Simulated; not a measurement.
Hf interstitial in metastable polar orthorhombic HfO2 (start: void with 3O nearest, no. 1; 96-site cell, 2×2×2 shifted sampling), charge +3. These are PBE, PAW (plane waves to 420 eV) values and carry that method's errors.

```yaml
total_energy_of_the_defect_cell: -555341.0415 eV
total_energy_of_the_perfect_cell: -539571.1911 eV
"μ(Hf) in hcp Hf, atoms added +1": -15721.3624 eV
"Δμ(Hf), O-rich": -10.300 eV
valence-band maximum on the cell's zero: 14.475 eV
image_correction_with_alignment: 1.849 eV
fermi_level_above_the_maximum: 1.30 eV
```

Question: Work out the formation energy.

Answer: E_f = E(defect) − E(perfect) − Σ n μ + q (E_VBM + E_F) + E_corr = -15769.850 − (-15731.663) + (47.324) + (1.849) = 10.98 eV.
